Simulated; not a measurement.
## (AlAs)7/(GaAs)7 zinc blende (110) superlattice on Ge (the substrate's cell is 0.3 % off cubic on its mesh, so the two in-plane strains differ)

A (110) superlattice of 7 layers of AlAs and 7 of GaAs (both in the zinc blende type), in-plane lattice that of Ge; the cell holds Al7As14Ga7; the substrate's cell, relaxed on its own mesh, departs from cubic by 0.3 %. Offsets are the edge of GaAs less that of AlAs.

Values marked by level come from PBE (plane waves to 420 eV, PAW); HSE06 (plane waves to 420 eV, PAW). Geometries and values that name no level are of the first. Spin–orbit coupling is left out; PBE gaps are too small against experiment. Its k-point mesh 8×6×1, Fermi–Dirac width 0.01 eV. HSE06 ran on meshes of its own (5×4×5); its edges and gaps are taken over the mesh and over extra points off it, mostly where PBE has its edges.

| Property | Result |
|---|---|
| period | 28.35 Å |
| in-plane lattice vector | 4.078 Å |
| strain of bulk AlAs held on this lattice, in plane and along the normal | +0.66 and +0.39 %, then -0.26 % |
| strain of bulk GaAs held on this lattice, in plane and along the normal | +0.37 and +0.09 %, then -0.12 % |
| PBE gap of the superlattice over the mesh and listed points off it | 0.66 eV |
| valence offset, GaAs less AlAs (PBE) | +0.42 eV |
| conduction offset, GaAs less AlAs (PBE) | -0.93 eV |
| alignment (PBE) | type I (straddling) |
| valence offset, GaAs less AlAs (HSE06 edges on the PBE line-up) | +0.47 eV |
| conduction offset, GaAs less AlAs (HSE06 edges on the PBE line-up) | -0.67 eV |
| alignment (HSE06 edges on the PBE line-up) | type I (straddling) |

```xyz
28
Lattice="4.0776 0.0000 0.0000 0.0000 5.7506 0.0000 0.0000 0.0000 28.3506" Properties=species:S:1:pos:R:3 pbc="T T T"
Al     0.0000     0.0040    -0.0031
As     2.0388     1.4291    -0.0006
Al     2.0388     2.8772     2.0165
As     0.0000     4.3065     2.0162
Al     0.0000     0.0005     4.0368
As     2.0388     1.4306     4.0365
Al     2.0388     2.8755     6.0571
As     0.0000     4.3061     6.0571
Al     0.0000     0.0005     8.0774
As     2.0388     1.4306     8.0777
Al     2.0388     2.8772    10.0977
As     0.0000     4.3065    10.0980
Al     0.0000     0.0040    12.1173
As     2.0388     1.4291    12.1148
Ga     2.0388     2.8780    14.1455
As     0.0000     4.3162    14.1400
Ga     0.0000     0.0026    16.1728
As     2.0388     1.4379    16.1738
Ga     2.0388     2.8802    18.2024
As     0.0000     4.3149    18.2031
Ga     0.0000     0.0052    20.2324
As     2.0388     1.4396    20.2324
Ga     2.0388     2.8802    22.2625
As     0.0000     4.3149    22.2618
Ga     0.0000     0.0026    24.2921
As     2.0388     1.4379    24.2910
Ga     2.0388     2.8780    26.3193
As     0.0000     4.3162    26.3249
```
